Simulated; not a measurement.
Data:

```
Si
1.0
    3.88743     0.00000     0.00000
    0.00000     3.88743     0.00000
    1.94372    -1.94372     2.72493
Si
2
Direct
  0.00000   0.00000   0.00000
  0.75000   0.75000   0.50000
```

No spin polarisation.

Computed with PBE, PAW, 420 eV (no spin-orbit coupling). Settings: 10×10×10 k-points, 0.05 eV Fermi–Dirac smearing.

Task: What is the computed gap character?

Result: Indirect, Γ → Γ–M (87 % along).

Task: What is the computed valence-band top at Γ (three highest levels, from the VBM)?

Result: 0.00, -0.06, -0.06 eV.

The cells carry an imposed strain or load. Stability against distortions was not tested. The cell was made from Si in the diamond structure (space group Fd-3m, No. 227) by this change: biaxial strain +0.50 %, plane normal [001], relaxed out of plane.
